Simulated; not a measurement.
Output of an unnamed-code run (abridged):

```
WARN dft: RAYON_NUM_THREADS=1 ignored (pool sized by the plan → 1); use --threads N
Pseudopotentials: kind: paw
Pseudopotential: Cd, paw, valence charge 20
Pseudopotential: Ga, paw, valence charge 13
Pseudopotential: Te, paw, valence charge 16
Crystal: 7 atoms, lattice volume = 232.369 Å³
Basis set: ecut = 420 eV, 4587 PW (Γ), exchange–correlation on 100×100×100 points (8 copies of the dense FFT grid, shifted against one another)
Bands: 66, of which v1, the nominal top of the filled ones, is band 55 counted from 1 (54 counted from 0)
Symmetry: 2 space group operations
Space group: C2 (ITA 5), of the structure as read, at distance tolerance 6.1e-5 Å
k-points: 10 of 27 (time reversal used)
PAW frozen core: Cd, regenerated for the run's functional, and the local potential with it
PAW frozen core: Ga, regenerated for the run's functional, and the local potential with it
PAW frozen core: Te, regenerated for the run's functional, and the local potential with it
Initial density: superposition of atomic densities (neutral atoms: chi_scale 0, normalization atom), corrected by the library's trained network
Initial wavefunctions: pseudopotential atomic-orbital guess
Eigensolver: davidson
Functional: x = pbesol(κ = 0.804, μ = 0.12345679012345678), c = pbesol(β = 0.046)
SCF iter   1: F=—  HF=-43278.705773 eV  |F-HF|=—  |Δ(HF+E_count)|=         —  Δρ=2.70e-3  dr2=1.59e-2  ethr=1.77e-3  ⟨swp⟩=6.5  Hψ=2439  notcnv=0  defer=4
all-band conjugate gradients solve this SCF's bands
preconditioner: auto → Resta (q_TF=auto, 2.409 Å⁻¹)
SCF iter   2: F=—  HF=-43278.701824 eV  |F-HF|=—  |Δ(HF+E_count)|=   3.95e-3  Δρ=1.04e-3  dr2=2.90e-3  ethr=1.45e-5  ⟨swp⟩=2.3  Hψ=1388  notcnv=0  defer=44
SCF iter   3: F=—  HF=-43278.701903 eV  |F-HF|=—  |Δ(HF+E_count)|=   7.98e-5  Δρ=4.07e-4  dr2=4.59e-4  ethr=2.64e-6  ⟨swp⟩=2.0  Hψ=835  notcnv=0  defer=44
SCF iter   4: F=—  HF=-43278.702008 eV  |F-HF|=—  |Δ(HF+E_count)|=   1.05e-4  Δρ=1.55e-4  dr2=7.61e-5  ethr=4.18e-7  ⟨swp⟩=2.0  Hψ=926  notcnv=0  defer=44
SCF iter   5: F=—  HF=-43278.702011 eV  |F-HF|=—  |Δ(HF+E_count)|=   3.49e-6  Δρ=5.13e-5  dr2=8.25e-6  ethr=6.92e-8  ⟨swp⟩=2.0  Hψ=926  notcnv=0  defer=44
SCF iter   6: F=—  HF=-43278.702019 eV  |F-HF|=—  |Δ(HF+E_count)|=   7.62e-6  Δρ=2.46e-5  dr2=1.18e-6  ethr=7.50e-9  ⟨swp⟩=2.0  Hψ=926  notcnv=0  defer=44
SCF iter   7: F=-43278.702021 eV  HF=-43278.702021 eV  |F-HF|=1.17e-7  |Δ(HF+E_count)|=   1.86e-6  Δρ=5.27e-6  dr2=6.54e-8  ethr=9.09e-11  ⟨swp⟩=9.6  Hψ=3348  notcnv=0
SCF 1 converged in 7 iterations: F = -43278.702021 eV  dr2 = 6.54e-8
SCF converged after 7 iterations
Free energy (F): -43278.702021 eV
Harris-Foulkes:  -43278.702021 eV  (|F-HF|=1.17e-7)
Internal energy: -43278.702021 eV  (E = F + TS)
E sigma→0 (E₀):  -43278.702021 eV
Fermi energy:    7.022763 eV
--- Per-component energies (eV) ---
  E_band       = -1829.156672
  E_kinetic    = 1456.453130
  E_local      = -14300.746716  (includes V_loc(G=0)·N_el)
  E_nonlocal   = -342.119573
  E_hartree    = 7496.871942
  E_xc         = -803.160020
  E_vxc        = -750.204028  (∫ρ·V_xc dr)
  E_paw        = -26253.392373  (= ΣΔE_a)
  E_vpaw       = -2886.278901  (= ΣTr[D̂ρ^β])
  E_aug_tail   = -0.000935  (compensation charges beyond the density's cutoff)
  E_ewald      = -10536.174652
  E_core_change = 3.567176  (= ΣΔE_core)
  E_smearing   = -0.000000  (= −TS)
  E_closure    = 0.000000  (closes the sum)
  Σ components = -43278.702021   (vs F -43278.702021, Δ=0.00e0)
--- Forces (eV/Å), atoms counted from 1 ---
  atom   1  Cd     0.00000000     0.00000000    -0.21042756
  atom   2  Ga     0.00000000     0.00000000     0.04142085
  atom   3  Ga     0.00000000     0.00000000    -0.06009162
  atom   4  Te     0.06874447    -0.08031737     0.05092480
  atom   5  Te     0.00630312     0.03183966     0.06362250
  atom   6  Te    -0.06874447     0.08031737     0.05092480
  atom   7  Te    -0.00630312    -0.03183966     0.06362250
  max |Σ_I F_I| component: 3.74e-6 eV/Å
--- Stress (GPa, compression-positive) ---
       -1.346690       0.153257       0.000000
        0.153256      -1.289505       0.000000
        0.000000       0.000000      -1.425359
  P = ⅓ Tr σ = -1.3539 GPa (-13.539 kbar)
  The stress holds the Pulay correction. Without it, at fixed plane waves, as pw.x and ABINIT print it: P = -1.3814 GPa
--- Band table (eV; the first three rows and the last of 10) ---
  k-point 0: bands = ["-95.4791", "-56.5804", "-56.5664", "-56.5637", "-29.6425", "-29.6418", "-29.6418", "-29.6411", "-29.6000", "-29.5994", "-29.5993", "-29.5986", "-29.5693", "-29.5690", "-29.5405", "-29.5399", "-29.5284", "-29.5280", "-29.5246", [...]
  k-point 1: bands = ["-95.4791", "-56.5804", "-56.5664", "-56.5637", "-29.6421", "-29.6418", "-29.6418", "-29.6415", "-29.5997", "-29.5994", "-29.5993", "-29.5989", "-29.5692", "-29.5690", "-29.5403", "-29.5400", "-29.5282", "-29.5282", "-29.5245", [...]
  k-point 2: bands = ["-95.4791", "-56.5804", "-56.5664", "-56.5637", "-29.6423", "-29.6418", "-29.6418", "-29.6413", "-29.5997", "-29.5994", "-29.5994", "-29.5988", "-29.5692", "-29.5690", "-29.5404", "-29.5400", "-29.5283", "-29.5281", "-29.5245", [...]
  k-point 9: bands = ["-95.4791", "-56.5804", "-56.5664", "-56.5637", "-29.6423", "-29.6418", "-29.6418", "-29.6413", "-29.5997", "-29.5994", "-29.5994", "-29.5988", "-29.5692", "-29.5690", "-29.5404", "-29.5400", "-29.5283", "-29.5281", "-29.5245", [...]
```

The structure:

```xyz
7
Lattice="-3.1186 3.1186 5.9732 3.1186 -3.1186 5.9732 3.1186 3.1186 -5.9732" Properties=species:S:1:pos:R:3 pbc="T T T"
Cd     0.0000     0.0000     0.0500
Ga     3.1186     0.0000     2.9866
Ga     0.0000     0.0000     5.9732
Te     4.5329     1.5917    -1.6393
Te     1.5917     1.7043     1.6393
Te    -1.4143     1.5269     4.3339
Te     1.5269     1.4143     7.6124
```

Write an input that gives this output.

Other spellings and defaults could give the same log, and not every line can be read from it. The input that was run (DFT, PBEsol, plane waves, default PAW files made with PBE):

Unnamed-code input:
```yaml
crystal:
  lattice:
    - [-3.118583, 3.118583, 5.973156]
    - [3.118583, -3.118583, 5.973156]
    - [3.118583, 3.118583, -5.973156]
  atoms:
    - { symbol: Cd, position: [0.004185, 0.004185, 0.000000] }
    - { symbol: Ga, position: [0.250000, 0.750000, 0.500000] }
    - { symbol: Ga, position: [0.500000, 0.500000, 0.000000] }
    - { symbol: Te, position: [0.117970, 0.589530, 0.981940] }
    - { symbol: Te, position: [0.410470, 0.392410, 0.528440] }
    - { symbol: Te, position: [0.607590, 0.136030, 0.018060] }
    - { symbol: Te, position: [0.863970, 0.882030, 0.471560] }
basis:
  ecutwfc: 420.0 eV
kpoints:
  mp_grid:
    grid: [3, 3, 3]
hamiltonian:
  xc: pbesol
  pseudopotentials:
    kind: paw
scf:
  occupations:
    method: fermi_dirac
    width: 0.02 eV
output:
  forces: true
  eigenvalues: true
  stress: true
```

The starting cell comes from a database of computed structures (which also holds hypothetical and non-ambient phases and stackings), without a prior relaxation at this level. Its lattice was rescaled by up to half a per cent. One atom was moved a little off its site on purpose. Spin-orbit coupling is off. The unnamed code's pressure includes its estimate of the finite-basis (Pulay) stress.

The unnamed code is an electronic-structure program.
